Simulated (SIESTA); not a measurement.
SIESTA run on RbMg6Zr (Amm2, 8 atoms in the cell): self-consistent single point.

Method: LDA PW92, numerical atomic orbitals TZP, PseudoDojo LDA standard norm-conserving potentials (rewritten from UPF to PSML) (SIESTA).

```xyz
8
Lattice="5.2501 0.0000 0.0000 0.0000 3.4219 5.8281 0.0000 -3.4219 5.8281" Properties=species:S:1:pos:R:3 pbc="T T T"
Rb     2.6250     0.0000     6.8280
Mg     0.0000     1.8385     7.8112
Mg     0.0000    -1.8385     7.8112
Mg     0.0000     0.0000     4.6734
Mg     2.6250     1.8096     3.9735
Mg     2.6250    -1.8096     3.9735
Mg     2.6250     0.0000     0.8775
Zr     0.0000     0.0000    10.6764
```

Reference input (self-consistent single point, DFT, GGA PBEsol, numerical atomic orbitals TZP, PseudoDojo PBEsol standard norm-conserving potentials (rewritten from UPF to PSML)): XC.functional = GGA; XC.authors = PBEsol; potentials = PseudoDojo PBEsol standard; PAO.BasisSize = TZP; PAO.EnergyShift = 0.01 Ry; MeshCutoff = 400 Ry; kgrid.MonkhorstPack = 4 3 3; OccupationFunction = FD; ElectronicTemperature = 1160.45 K; MaxSCFIterations = 150; SCF.Mixer.Method = Pulay; SCF.Mixer.Weight = 0.25. This run's input differs from it in these lines:

```diff
@@ -1,2 +1,2 @@
-# files in the folder: Rb.psml Mg.psml Zr.psml (PseudoDojo PBEsol standard)
+# files in the folder: Rb.psml Mg.psml Zr.psml (PseudoDojo LDA standard)
 SystemName  RbMg6Zr
@@ -29,4 +29,4 @@
 
-XC.functional                GGA
-XC.authors                   PBEsol
+XC.functional                LDA
+XC.authors                   PW92
 PAO.BasisSize                TZP
```

The program printed (abridged):

```
        iscf     Eharris(eV)        E_KS(eV)     FreeEng(eV)     dDmax    Ef(eV) dHmax(eV)
   scf:    1   -11767.633852   -11784.622732   -11784.783429  1.726941 -3.512824  4.085100
   scf:    2   -11783.813391   -11785.201495   -11785.373298  0.224720 -3.298462  5.033941
   scf:    3   -11785.949936   -11785.773614   -11785.950421  0.072482 -3.411192  2.184140
   scf:    4   -11785.985931   -11785.927841   -11786.121796  0.134187 -3.481276  0.651810
   scf:    5   -11785.935963   -11785.948185   -11786.135871  0.017500 -3.462646  0.352841
   [... 2 lines left out ...]
   scf:    8   -11785.955380   -11785.955676   -11786.143398  0.002723 -3.479189  0.005831
   scf:    9   -11785.955628   -11785.955655   -11786.143398  0.000299 -3.479151  0.007478
   scf:   10   -11785.955628   -11785.955643   -11786.143400  0.000185 -3.479506  0.000874
   scf:   11   -11785.955635   -11785.955639   -11786.143400  0.000041 -3.479609  0.000072
SCF Convergence by DM+H criterion
max |DM_out - DM_in|         :     0.0000412462
max |H_out - H_in|      (eV) :     0.0000718964
SCF cycle converged after 11 iterations

Using DM_out to compute the final energy and forces

siesta: E_KS(eV) =           -11785.9556

siesta: E_KS - E_eggbox =    -11785.9556

siesta: Atomic forces (eV/Ang):
     1    0.000000   -0.000000   -0.027722
     2    0.000000    0.017218    0.014651
     3   -0.000000   -0.017218    0.014651
     4    0.000000   -0.000000    0.085322
     5    0.000000   -0.113116   -0.116349
     6   -0.000000    0.113116   -0.116349
     7    0.000000   -0.000000    0.150321
     8   -0.000000    0.000000   -0.003596
   Tot   -0.000000   -0.000000    0.000928
   Max    0.150321
   Res    0.059282    sqrt( Sum f_i^2 / 3N )
   Max    0.150321    constrained

   [... lines left out ...]
siesta: FreeEng =    -11786.143400
siesta: Cell volume =        209.407144 Ang**3
siesta:         -17.98864957        -16.09054634  kBar
   [... lines left out ...]

             -0.041

mulliken: Qtot =       81.000

Mulliken Atomic Populations:
Atom #   charge [q] valence [e]  Species
     1     0.672762    8.327238  Rb
     2    -0.213867   10.213867  Mg
     3    -0.213867   10.213867  Mg
     4    -0.191961   10.191961  Mg
     5    -0.222279   10.222279  Mg
     6    -0.222279   10.222279  Mg
     7    -0.221919   10.221919  Mg
     8     0.613410   11.386590  Zr
 Total     0.000000
```

The run converged in 11 iterations. Against the reference run the pressure goes from -0.37 to -1.80 GPa and the largest force goes from 0.212 to 0.162 eV/Å.

The starting cell comes from a database of computed structures (which also holds hypothetical and non-ambient phases and stackings), without a prior relaxation at this level. Values carry the incompleteness of an atom-centred basis.

Cost on one core of a shared machine: roughly 50 s.
